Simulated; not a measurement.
Starting geometry of a relaxation of a model of amorphous Ti₂₀O₃₉Cl₂, as a machine-learned potential (CHGNet) left it. It is a model cell: composition and starting density were chosen by hand, and all elements were melted together.

```
CELL_PARAMETERS angstrom
      9.18810     0.00000     0.00000
      0.00000     9.18810     0.00000
      0.00000     0.00000     9.18810
ATOMIC_POSITIONS crystal
  Ti 0.46889 0.70432 0.38342
  Ti 0.81294 0.07624 0.61876
  Ti 0.16224 0.13990 0.73044
  Ti 0.17341 0.95312 0.33708
  Ti 0.60098 0.51372 0.78043
  Ti 0.06774 0.20797 0.06246
  Ti 0.18322 0.49212 0.88828
  Ti 0.39891 0.77683 0.72379
  Ti 0.26875 0.44703 0.56578
  Ti 0.99393 0.22481 0.43144
  Ti 0.95509 0.74145 0.07385
  Ti 0.63533 0.36580 0.46609
  Ti 0.76710 0.83207 0.83512
  Ti 0.90206 0.78722 0.37779
  Ti 0.02818 0.73507 0.67293
  Ti 0.34119 0.72695 0.07002
  Ti 0.53210 0.13000 0.87744
  Ti 0.42498 0.18956 0.18787
  Ti 0.42692 0.08694 0.53585
  Ti 0.54444 0.46901 0.07820
  O  0.50019 0.64139 0.18381
  O  0.78725 0.84679 0.02718
  O  0.27200 0.26037 0.09524
  O  0.23185 0.32179 0.76017
  O  0.09570 0.82030 0.46325
  O  0.68547 0.03221 0.79469
  O  0.31333 0.60178 0.44715
  O  0.36150 0.52186 0.99731
  O  0.62307 0.13592 0.53333
  O  0.31226 0.82406 0.24795
  O  0.15077 0.67724 0.01050
  O  0.53741 0.32711 0.89939
  O  0.21009 0.82103 0.72704
  O  0.08231 0.14323 0.26316
  O  0.90861 0.91678 0.70766
  O  0.42600 0.82364 0.92382
  O  0.62793 0.71758 0.74294
  O  0.89891 0.64156 0.23276
  O  0.02993 0.88183 0.20119
  O  0.11999 0.55204 0.70014
  O  0.69780 0.40019 0.65711
  O  0.96458 0.20530 0.65451
  O  0.59583 0.55974 0.44118
  O  0.68543 0.54433 0.96657
  O  0.04613 0.39585 0.98164
  O  0.92757 0.69541 0.85032
  O  0.19277 0.08123 0.53623
  O  0.40427 0.56667 0.71946
  O  0.12454 0.37372 0.45579
  O  0.82279 0.31747 0.40205
  O  0.50469 0.06531 0.05913
  O  0.42051 0.31088 0.52241
  O  0.36863 0.07356 0.33825
  O  0.10305 0.08204 0.91538
  O  0.44421 0.86633 0.54184
  O  0.55439 0.33932 0.23905
  O  0.88303 0.67711 0.53701
  O  0.38235 0.07949 0.74521
  O  0.89213 0.02302 0.44513
  Cl 0.66687 0.86963 0.32731
  Cl 0.81534 0.20101 0.06312
```

Level of theory: PBE, scalar-relativistic without spin-orbit coupling (plane waves to 420 eV, PAW). Sampling: the zone centre alone; Fermi-Dirac width 0.02 eV; no spin polarisation. The cell is held.

Neighbours within Ti-Ti 3.12 Å, Ti-O 2.58 Å, Ti-Cl 2.88 Å, O-O 1.58 Å, O-Cl 2.02 Å, Cl-Cl 2.45 Å count as bonded. Two cations that share two anions don't count as bonded, nor two that share one unless they lie closer than Ti-Ti 3.04 Å.

**Question.** What does the relaxation do?

**Answer.** The energy falls by 5 meV/atom in 11 steps, and the largest force component goes from 0.62 to 0.019 eV/Å. The run converged. Stress components of up to 4.0 GPa stay. Mean coordination at one set of cut-offs (metal atoms count anions alone where O, N, F or Cl are present): Ti 5.30 to 5.35, O 2.64 to 2.67.

**Question.** Which 12 atoms move most, and how (Å, apart from the cell's own change and a common shift)?

**Answer.** 
```csv
atom,dx,dy,dz
O23,0.11,-0.23,-0.01
O45,0.14,-0.03,0.11
O51,0.16,-0.06,-0.06
Ti18,0.11,-0.14,0.01
O48,-0.08,0.03,0.12
O28,-0.05,-0.07,0.12
Cl61,0.10,-0.04,0.08
Cl60,-0.01,0.09,-0.09
O38,-0.07,0.04,-0.10
O27,-0.01,0.08,0.08
O22,0.05,0.10,-0.03
O36,-0.08,-0.07,0.04
```
